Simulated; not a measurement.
## (Ge,Sn): SnGe

A 32-atom cell of (Ge,Sn) started in the diamond structure, site fractions Ge 0.500, Sn 0.500, short-range order +0.19 among the nearest mixed sites of the first mixed sublattice (0 is random, a negative value favours unlike neighbours), space group P1 at the end, its cell sheared by up to 3° against the end member's. A first relaxation with the learned potential CHGNet had already moved the atoms far off the diamond sites, and PBE then relaxed that distorted cell to a nearby minimum. The values below belong to this dense, disordered structure, not to the diamond-type alloy, and don't show that PBE makes the diamond structure collapse.

Calculation: PBE (plane waves to 420 eV, PAW). No spin–orbit coupling. Its k-point mesh 3×3×3, Fermi–Dirac width 0.01 eV.

| Property | Result |
|---|---|
| volume per atom | 26.92 Å³ |
| Sn–Sn bonds (within 1.22 times the sum of covalent radii) | 3.165 Å on average, from 2.967 to 3.386 (29) |
| Ge–Sn bonds (within 1.22 times the sum of covalent radii) | 2.851 Å on average, from 2.725 to 3.158 (27) |
| Ge–Ge bonds (within 1.22 times the sum of covalent radii) | 2.546 Å on average, from 2.482 to 2.674 (21) |
| check of the structure type | not passed: over a tenth of the atoms count other neighbours than the ideal type within 1.2 times their shortest bond (scaled by covalent radii), so no mixing enthalpy is given |
| PBE gap over the mesh and listed points off it | closed or nearly so |

```yaml
crystal:
  lattice:
    - [-5.96246, 5.49653, 6.20580]
    - [5.04960, -5.84141, 5.65565]
    - [6.89917, 6.81371, -6.57945]
  atoms:
    - { symbol: Sn, position: [0.03023, 0.21446, 0.85613] }
    - { symbol: Ge, position: [0.91781, 0.43725, 0.39161] }
    - { symbol: Ge, position: [0.99660, 0.78829, 0.24563] }
    - { symbol: Sn, position: [0.16631, 0.94686, 0.65773] }
    - { symbol: Ge, position: [0.97770, 0.94358, 0.09673] }
    - { symbol: Ge, position: [0.28335, 0.30460, 0.53822] }
    - { symbol: Ge, position: [0.13818, 0.40814, 0.16573] }
    - { symbol: Sn, position: [0.68850, 0.76935, 0.75704] }
    - { symbol: Sn, position: [0.32976, 0.76969, 0.91614] }
    - { symbol: Ge, position: [0.49421, 0.99712, 0.48659] }
    - { symbol: Ge, position: [0.43669, 0.24244, 0.23236] }
    - { symbol: Sn, position: [0.81758, 0.48841, 0.64929] }
    - { symbol: Sn, position: [0.50512, 0.56021, 0.97764] }
    - { symbol: Sn, position: [0.81407, 0.86552, 0.52547] }
    - { symbol: Ge, position: [0.80407, 0.12454, 0.33837] }
    - { symbol: Ge, position: [0.66945, 0.22996, 0.98232] }
    - { symbol: Sn, position: [0.35010, 0.67269, 0.15021] }
    - { symbol: Sn, position: [0.23890, 0.65764, 0.60936] }
    - { symbol: Ge, position: [0.25269, 0.01409, 0.48222] }
    - { symbol: Sn, position: [0.39877, 0.23276, 0.97551] }
    - { symbol: Ge, position: [0.21817, 0.24910, 0.28569] }
    - { symbol: Ge, position: [0.57169, 0.46966, 0.75252] }
    - { symbol: Sn, position: [0.42939, 0.67979, 0.46041] }
    - { symbol: Sn, position: [0.68887, 0.97626, 0.03194] }
    - { symbol: Ge, position: [0.52323, 0.03996, 0.29109] }
    - { symbol: Sn, position: [0.71606, 0.25671, 0.77543] }
    - { symbol: Ge, position: [0.70500, 0.51612, 0.40785] }
    - { symbol: Sn, position: [0.01863, 0.62714, 0.98739] }
    - { symbol: Ge, position: [0.76516, 0.81495, 0.26026] }
    - { symbol: Sn, position: [0.04909, 0.88315, 0.87502] }
    - { symbol: Sn, position: [0.07326, 0.33448, 0.64103] }
    - { symbol: Ge, position: [0.93135, 0.48510, 0.19708] }
```
